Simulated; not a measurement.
Start from GaN in the zinc blende structure (space group F-43m, No. 216; a = 4.549 Å).

Structures relaxed with Kohn–Sham DFT with the PBE functional, run with PAW and 420 eV plane waves, no spin-orbit coupling.

Base:

Simulated powder pattern, Mo Kα, λ = 0.71073 Å (kinematic, ideal powder, no thermal factors, no anomalous dispersion; the 10 strongest lines at most, above 2 %, up to 2θ = 40°):

| 2θ (°) | I/Imax (%) | hkl |
|---|---|---|
| 15.55 | 100 | (111) |
| 17.98 | 34 | (200) |
| 25.53 | 48 | (220) |
| 30.04 | 44 | (311) |
| 31.41 | 9.3 | (222) |
| 36.42 | 7.0 | (400) |
| 39.82 | 16 | (331) |

The change: every lattice vector is shortened by 2.50 %; the atoms relax in the strained cell.

Task: Where do the lines fall after the change?

Result: 
Simulated powder pattern, Mo Kα, λ = 0.71073 Å (kinematic, ideal powder, no thermal factors, no anomalous dispersion; the 10 strongest lines at most, above 2 %, up to 2θ = 40°):

| 2θ (°) | I/Imax (%) | hkl |
|---|---|---|
| 15.96 | 100 | (111) |
| 18.44 | 34 | (200) |
| 26.20 | 47 | (220) |
| 30.82 | 43 | (311) |
| 32.23 | 9.2 | (222) |
| 37.39 | 6.8 | (400) |

The indices refer to the base's conventional cell; one index is shown for lines that coincide.

Whether these cells are dynamically stable was not tested. This is not the structure that GaN has at room temperature and ambient pressure.
